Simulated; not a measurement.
# ZnS (model structure, started from the MnP type and relaxed to the NiAs type, P6₃/mmc, No. 194, 4 atoms in the hexagonal cell): properties by level of theory

```json
[
 {"level (code)": "PBE", "lattice parameter a (Å)": "3.624", "c axis length (Å)": "…", "formation enthalpy (eV/atom)": "-0.482"},
 {"level (code)": "PBEsol", "lattice parameter a (Å)": "…", "c axis length (Å)": "…", "formation enthalpy (eV/atom)": "-0.528"},
 {"level (code)": "PBE-D3(BJ)", "lattice parameter a (Å)": "3.572", "c axis length (Å)": "5.842", "formation enthalpy (eV/atom)": "-0.548"}
]
```

Some entries are withheld; supply them.


- PBE, c axis length (Å): 5.914
- PBEsol, lattice parameter a (Å): 3.565
- PBEsol, c axis length (Å): 5.817

The program's density-functional and Hartree–Fock values are scalar-relativistic unless marked +SOC, with PAW data made under PBE.

Computed values are for the static lattice.

A model structure was made by putting elements into a prototype or built by hand; it is no filed structure, need not be a known phase, and can be a saddle point held by its symmetry.
